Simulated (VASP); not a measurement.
## TiN: energy against strain

TiN (rock salt, Fm-3m, 9.303 Å³/atom and stress up to 0.17 GPa in the relaxed cell, cube axes along x, y and z) under a strain ε along a cube axis (axis z), the other axes held. PBEsol in VASP (plane waves, PAW), 600 eV, 18×18×18 Γ-centred mesh, Methfessel-Paxton smearing 0.10 eV; ions are relaxed, or left where forces stay under 0.02 eV/Å, within the symmetry of each cell.

Here s stands for strain and y for E less E0.

```
strain (%)  E less E0 (meV/atom)
----------  --------------------
-1.50                       4.62
-1.00                       2.04
-0.50                       0.52
0.00                        0.00
0.50                        0.42
1.00                        1.71
1.50                        3.82
3.00                           ?
```

Fit y of the 7 rows that show it with a parabola. Least squares gives y = 0.000 - 0.2257·s + 1.8752·s². Residuals (row less fit): 0.062, -0.061, -0.062, 0.000, 0.064, 0.060, -0.061; standard error 0.076 (degrees of freedom: 4). Twice the quadratic coefficient over the volume, 2 × 1.8752 meV × 10⁴ × 0.1602 / 9.303 Å³, is the elastic constant C11 = about 650 GPa.

### Question
What does the fit predict for y at s = 3.00, and how far is the calculated value from it?

### Answer
y = 0.000 - 0.2257 × 3.0 + 1.8752 × 3.0² = 16.200 meV/atom. The calculation gives 14.52 meV/atom, 1.680 meV/atom below the prediction (11.6 % of the range of y in the table). The row lies outside the fitted rows, so this is an extrapolation. From the scatter of the fitted rows alone, a prediction at this place has a standard error of 0.289 meV/atom, so the miss is 5.8 times that.

A polynomial of degree 3 through the 12 other runs of the series gives 14.46 there, so most of the miss is curvature that the fit leaves out. In a metal these values are sensitive to mesh and smearing; energies are taken to zero smearing, stresses follow the free energy. The runs aren't spin-polarised. For TiN: the electron count is odd and the run is not spin-polarised, which forces a metal. Rows are the converged runs of the series near zero and its far end, less any whose ions stayed unrelaxed beside relaxed ones; series whose fitted rows scatter by over a few per cent of the range, as at a crossing or softening among them, aren't shown in this form. Most that stay on the fit to the last digits aren't either.
